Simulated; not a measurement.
We consider NaOH (R3m, No. 160, 3 atoms in the cell; start mp-625051), described by G0W0@PBEsol (plane waves, hard PAW, contour deformation).

The cell is the one relaxed with PBEsol. Conventional cell: a = 3.7475 Å, b = 3.7475 Å, c = 7.3955 Å, α = 90.00°, β = 90.00°, γ = 120.00°.

One run with a 6×6×6 mesh, response cutoff 100 eV and 125 empty bands, not extrapolated in mesh or basis; no spin–orbit coupling.

Highest filled and lowest empty level by k point (fractions of the reciprocal vectors of the cell (1.874 1.082 2.465) (-1.874 1.082 2.465) (-0.000 -2.164 2.465) Å; eV from the valence maximum of each method):

```tsv
k	PBEsol filled	PBEsol empty	QP filled	QP empty
0 0 0	0.00	3.40	0.00	6.10
0 0.333 -0.333	-0.53	7.62	-0.63	10.71
0.167 0.333 -0.5	-0.46	7.81	-0.55	10.90
0.167 -0.5 -0.167	-0.70	7.71	(withheld)	(withheld)
0.167 -0.333 -0.333	-0.67	7.86	-0.80	10.98
0.333 0.333 -0.5	-0.49	7.57	-0.58	10.48
0.333 -0.5 -0.5	-0.67	7.64	-0.79	10.48
-0.5 -0.5 -0.5	-0.61	7.23	(withheld)	(withheld)
```

### Question
Estimate the withheld levels, the filled ones to about 0.1 eV and the empty ones to a few tenths of an eV.

### Answer

- 0.167 -0.5 -0.167, QP filled: -0.83
- 0.167 -0.5 -0.167, QP empty: 10.81
- -0.5 -0.5 -0.5, QP filled: -0.71
- -0.5 -0.5 -0.5, QP empty: 9.98

A start named mp-… is a Materials Project structure, which need not be a measured phase.
